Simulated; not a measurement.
# A computed series for KBr: response to strain

Take KBr in the rock salt structure (space group Fm-3m, No. 225; a = 6.549 Å) as the base. Axes: x, y, z lie along the cube axes.

Strains are applied to the cell and any free atomic positions relax.

Level of theory: PBEsol, spin-orbit coupling left out.

Notes on the quantities. energy relative to the base: free energy F.

```tsv
uniaxial strain ε_zz (%)	energy relative to the base (meV/atom)
-3	4.3
-2.5	2.9
-2	?
-1.5	1.0
-1	0.4
-0.5	0.1
0	0.0
```

Question: Fit ΔE = Aε² + Bε³ (ε in %) to the rows shown and predict the withheld row.

Answer: Least squares on the printed values gives A = 0.397 and B = -0.027 meV/atom (largest residual 0.0 meV/atom); this predicts 1.8 meV/atom, and the run gives 1.8 meV/atom, in agreement.

Stability against distortions was not tested.
